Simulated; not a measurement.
The parent structure is CdS in the zinc blende structure (space group F-43m, No. 216).

```
CELL_PARAMETERS angstrom
      0.00000     2.96333     2.96333
      2.96333     0.00000     2.96333
      2.96333     2.96333     0.00000
ATOMIC_POSITIONS crystal
  Cd 0.00000 0.00000 0.00000
  S  0.25000 0.25000 0.25000
```

Cartesian axes are those of the cell as printed.

Level of theory: plane-wave PAW DFT at the PBE level (unnamed code 420 eV), spin-orbit coupling left out.

Base values:

| Property | Value |
|---|---|
| Gap character | direct at Γ |

The change: tensor shear ε_xy = +1.71 % (engineering shear γ = 0.0342), atoms relaxed at fixed cell.

**Question.** What does the calculation give for the gap character and energy relative to the base after the change?

**Answer.** The gap character is still direct at Γ; the energy grows by 2.4 meV/atom.

The cells carry an imposed strain or load. Whether these cells are dynamically stable was not tested. k-point labels follow each cell's own Brillouin zone.
